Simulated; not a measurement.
A15 V3Si (cubic form, which distorts at low temperature) was calculated with r²SCAN (plane waves, PAW).

Numerical settings: plane-wave cutoff 560 eV, 12×12×12 k mesh, Fermi–Dirac smearing 0.05 eV, no spin polarisation, scalar-relativistic PAW data made under PBE.

Computed at the level's own relaxed cell.

Predict the volume per atom, bulk modulus B0, lattice parameter a and pressure derivative B′ of the bulk modulus.


- volume per atom: 12.80 Å³/atom
- bulk modulus B0: 205 GPa
- lattice parameter a: 4.678 Å
- pressure derivative B′ of the bulk modulus: 3.9

The run finds no gap.

Measured, for comparison: equilibrium volume per atom 13.18 Å³/atom, lattice constant a 4.724 Å (temperature not stated, no zero-point or thermal correction; as tabulated in Zeng et al. (2023), arXiv:2309.11055); bulk modulus 171 GPa (300 K, no zero-point or thermal correction, our sources range from 171 to 176; as tabulated in Lu and Klein (1997), arXiv:cond-mat/9704251). Computed (rounded) less measured: equilibrium volume per atom -2.9 %, bulk modulus +20 % (+16 % to +20 % over the range), lattice constant a -1.0 %. A static lattice is as a rule a little smaller and stiffer than an uncorrected measurement, which narrows the difference in the lattice constant a and would widen misses of the other sign.

Note: symmetry holds this phase in the static calculation, where it need not be a minimum.

Static lattice: no zero-point or thermal effects.

It cost about 7 core-minutes (a rough figure) of CPU time.

The program is an electronic-structure code.
